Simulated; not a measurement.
**SrTiO3: isotropic strain +0.60 %**

Consider SrTiO₃ in the cubic perovskite structure (space group Pm-3m, No. 221; a = 3.891 Å).

One thing is altered: an isotropic linear strain of +0.60 %, atoms relaxed at fixed cell.

Level of theory: DFT with PBEsol, PAW potentials and a 420 eV plane-wave cutoff, no spin-orbit coupling. k-mesh 9×9×9 (Γ-centred); smearing 0.05 eV (Fermi–Dirac).

```tsv
quantity	base	changed	shift
volume per atom	11.78 Å³	12.00 Å³	+0.213 Å³
space group	Pm-3m (No. 221)	Pm-3m (No. 221)	–
shortest interatomic distance	1.946 Å	1.957 Å	+0.0117 Å
energy relative to the base (free energy F)	0 meV/atom	+2.2 meV/atom	+2.2 meV/atom
pressure	-0.01 GPa	-3.21 GPa	-3.207 GPa
band gap (indirect, R to Γ)	1.85 eV	1.82 eV	-0.03 eV
```

Final structure:

```
CELL_PARAMETERS angstrom
      3.91448     0.00000     0.00000
      0.00000     3.91448     0.00000
      0.00000     0.00000     3.91448
ATOMIC_POSITIONS crystal
  Sr 0.00000 0.00000 0.00000
  Ti 0.50000 0.50000 0.50000
  O  0.50000 0.00000 0.50000
  O  0.00000 0.50000 0.50000
  O  0.50000 0.50000 0.00000
```

Stability against distortions was not tested. The final runs are not spin-polarised. Many cubic perovskites are stable only at high temperature; tilts and polar distortions were not tested.
